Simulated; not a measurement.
The reference is La$_{2}$O$_{3}$ (space group P-3m1, No. 164).

```
La2O3
1.0
    3.94038     0.00000     0.00000
   -1.97019     3.41247     0.00000
    0.00000     0.00000     6.18796
La O
2 3
Cartesian
  0.00000   2.27498   1.53078
  1.97019   1.13749   4.65717
  0.00000   0.00000   0.00000
  0.00000   2.27498   3.99304
  1.97019   1.13749   2.19491
```

Computed with an electronic-structure code, PBE, PAW, cutoff 420 eV, no SOC.

Before the change:

```
Property                               Result
----------------------------  ---------------
Gap between the host's bands          3.83 eV
Gap character                 indirect, L → M
```

Modification: electron doping at 5.0×10^21 cm⁻³ (0.416 per cell), with a uniform compensating background at fixed cell and a 300 K Fermi–Dirac width.

Q: Predict the new gap between the host's bands, gap character and Fermi level from band edge.

A: The gap between the host's bands falls by 0.03 eV, from 3.83 eV to 3.80 eV; the gap character becomes indirect, H–A (21 % along) → K (base: indirect, L → M); the Fermi level relative to the doped band's edge (positive inside the band; to 0.05 eV) is +0.20 eV.

Carriers are added with a uniform compensating background; total energy and stress of such cells depend on the potential's zero and are not compared; many-body gap narrowing is missing at this level. Stability against distortions was not tested.
